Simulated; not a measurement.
**A computed series for TaC: response to strain**

Consider TaC in the rock salt structure (space group Fm-3m, No. 225).

```
CELL_PARAMETERS angstrom
      0.00000     2.23115     2.23115
      2.23115     0.00000     2.23115
      2.23115     2.23115     0.00000
ATOMIC_POSITIONS crystal
  C  0.00000 0.00000 0.00000
  Ta 0.50000 0.50000 0.50000
```

Cartesian axes are those of the cell as printed.

Strains are applied to the cell and any free atomic positions relax; under biaxial strain the out-of-plane vector relaxes too.

Level of theory: r2SCAN (PAW; 500 eV plane waves; no spin-orbit coupling).

Notes on the quantities. pressure: mean of the normal stresses, compression positive; energy relative to the base: free energy F.

```json
[
 {"case": "base", "pressure": "0.0 GPa", "energy relative to the base": "0 meV/atom", "shortest interatomic distance": "4.216 bohr"},
 {"case": "biaxial strain +3.41 %, plane normal [001], relaxed out of plane", "pressure": "-15.3 GPa", "energy relative to the base": "+58 meV/atom", "shortest interatomic distance": "4.166 bohr"},
 {"case": "biaxial strain +2.94 %, plane normal [111], relaxed out of plane", "pressure": "-11.5 GPa", "energy relative to the base": "+36 meV/atom", "shortest interatomic distance": "4.271 bohr"},
 {"case": "isotropic strain −1.01 %", "pressure": "11.0 GPa", "energy relative to the base": "+11 meV/atom", "shortest interatomic distance": "4.174 bohr"},
 {"case": "isotropic strain −0.18 %", "pressure": "1.9 GPa", "energy relative to the base": "+0.3 meV/atom", "shortest interatomic distance": "4.209 bohr"},
 {"case": "isotropic strain +0.60 %", "pressure": "-5.9 GPa", "energy relative to the base": "+3.7 meV/atom", "shortest interatomic distance": "4.242 bohr"},
 {"case": "isotropic strain +2.92 %", "pressure": "-24.4 GPa", "energy relative to the base": "+82 meV/atom", "shortest interatomic distance": "4.339 bohr"},
 {"case": "isotropic strain +4.74 %", "pressure": "-35.2 GPa", "energy relative to the base": "+0.205 eV/atom", "shortest interatomic distance": "4.416 bohr"},
 {"case": "uniaxial strain ε_yy = +1.67 %", "pressure": "-5.2 GPa", "energy relative to the base": "+6.6 meV/atom", "shortest interatomic distance": "4.216 bohr"},
 {"case": "tensor shear ε_yz = −1.99 %", "pressure": "0.2 GPa", "energy relative to the base": "+9.9 meV/atom", "shortest interatomic distance": "4.216 bohr"}
]
```

Without a gap, meshes like the base's 18×18×18 leave anisotropic stresses uncertain by several tenths of a GPa, and small strain energies with them. Whether these cells are dynamically stable was not tested. All final runs are without spin polarisation. An odd electron count without spin: TaC.
